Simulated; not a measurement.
Start from TaN in the rock salt structure (space group Fm-3m, No. 225).

```yaml
crystal:
  lattice:
    - [0.00000, 2.20852, 2.20852]
    - [2.20852, 0.00000, 2.20852]
    - [2.20852, 2.20852, 0.00000]
  atoms:
    - { symbol: N, position: [0.00000, 0.00000, 0.00000] }
    - { symbol: Ta, position: [0.50000, 0.50000, 0.50000] }
```

Cartesian axes are those of the cell as printed.

The values are results of PBE, no spin-orbit coupling, not measurements.

Strains are applied to the cell and any free atomic positions relax.

One change was made to it. Results:

```json
[
 {"quantity": "pressure (mean of the normal stresses, compression positive)", "base": "0.0 GPa", "after": "4.6 GPa"},
 {"quantity": "energy relative to the base (free energy F)", "base": "0 meV/atom", "after": "+4.3 meV/atom"},
 {"quantity": "band gap", "base": "zero", "after": "zero"}
]
```

Q: Which change produced these results?
A) strain tensor (xx, yy, zz, yz, xz, xy) = (+0.64, +1.80, −0.83, +0.31, −0.43, +1.24) %
B) uniaxial strain ε_zz = −1.31 %
C) uniaxial strain ε_zz = −0.54 %

A: B, uniaxial strain ε_zz = −1.31 %. For comparison, the energy relative to the base in the other runs: uniaxial strain ε_zz = −0.54 % gives +0.7 meV/atom; strain tensor (xx, yy, zz, yz, xz, xy) = (+0.64, +1.80, −0.83, +0.31, −0.43, +1.24) % gives +9.7 meV/atom.

Without a gap, meshes like the base's 18×18×18 leave anisotropic stresses uncertain by several tenths of a GPa, and small strain energies with them. Stability against distortions was not tested. The final runs are not spin-polarised. This is not the structure that TaN has at room temperature and ambient pressure.
